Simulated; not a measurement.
We look at the energy of one form of MgB6 over another. The value is E(A) − E(B), in meV per atom.

A: MgB6 (R3m), 7 atoms in the cell; this is a structure built by hand that this text hasn't matched to a measured one, k-point mesh 8×8×8 on the run's own vectors.
```
MgB6
1.0
    2.80026     1.61673     2.59402
   -2.80026     1.61673     2.59402
    0.00000    -3.23346     2.59402
Mg B
1 6
Direct
  0.10370   0.10370   0.10370
  0.18792   0.50212   0.50212
  0.78800   0.47921   0.47921
  0.50212   0.18792   0.50212
  0.47921   0.78800   0.47921
  0.50212   0.50212   0.18792
  0.47921   0.47921   0.78800
```

B: MgB6 (Pm-3m), 7 atoms in the cell; this is a structure built by hand that this text hasn't matched to a measured one, k-point mesh 8×8×8 on the run's own vectors.
```
CELL_PARAMETERS angstrom
      4.11026     0.00000     0.00000
      0.00000     4.11026     0.00000
      0.00000     0.00000     4.11026
ATOMIC_POSITIONS crystal
  Mg 0.00000 0.00000 0.00000
  B  0.20086 0.50000 0.50000
  B  0.79914 0.50000 0.50000
  B  0.50000 0.20086 0.50000
  B  0.50000 0.79914 0.50000
  B  0.50000 0.50000 0.20086
  B  0.50000 0.50000 0.79914
```

Plane-wave PAW calculations with the program, its default PAW set, cutoff 420 eV. The structures are at rest with PBE; other levels are single points on them. HSE06 runs on coarser k-point meshes, mended by the PBE difference between the two meshes. Neutral cells; Fermi-Dirac smearing of at most 0.05 eV in the solids, energies taken to zero width. The lattices are those relaxed with PBE, so at other levels the solids can be strained, which adds to the spread. A dispersion term (D3(BJ), or D4 for r2SCAN) was computed beside these levels and is taken off wherever the name lacks it. Nuclei at rest; no vibrational terms. No structure search was made; lower ones may exist. The state moves with the level: B is free of partly filled levels with HSE06 but metallic or partly filled with PBE. No phonons were computed, so the higher form may be unstable once its symmetry is let go.

Task: Predict the value from PBE.

Result: -45 meV/atom for A less B, so MgB6 (R3m) (A) lies lower.

Task: How does the value move with the functional?

Result: 
| Functional | value (meV/atom) | less PBE |
|---|---|---|
| HSE06 | -44 | 1 |

The levels span only 1 meV/atom, too little to tell them apart.
